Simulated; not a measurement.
A computed series for GaSb: response to strain

Take GaSb in the zinc blende structure (space group F-43m, No. 216; a = 6.213 Å) as the base. Axes: x, y, z lie along the cube axes.

Strains are applied to the cell and any free atomic positions relax; under biaxial strain the out-of-plane vector relaxes too.

Calculations: PBE (PAW, scalar-relativistic without spin-orbit coupling).

Candidates:
(a) biaxial strain +2.08 %, plane normal [111], relaxed out of plane
(b) biaxial strain −2.50 %, plane normal [111], relaxed out of plane
(c) biaxial strain +1.67 %, plane normal [111], relaxed out of plane
(d) biaxial strain −0.42 %, plane normal [111], relaxed out of plane

Notes on the quantities. energy relative to the base: free energy F.

Task: Order them by energy relative to the base, lowest first.

Result: (d) biaxial strain −0.42 %, plane normal [111], relaxed out of plane (+0.4 meV/atom), (c) biaxial strain +1.67 %, plane normal [111], relaxed out of plane (+5.2 meV/atom), (a) biaxial strain +2.08 %, plane normal [111], relaxed out of plane (+7.9 meV/atom), (b) biaxial strain −2.50 %, plane normal [111], relaxed out of plane (+13 meV/atom)

Stability against distortions was not tested. The final runs are not spin-polarised.
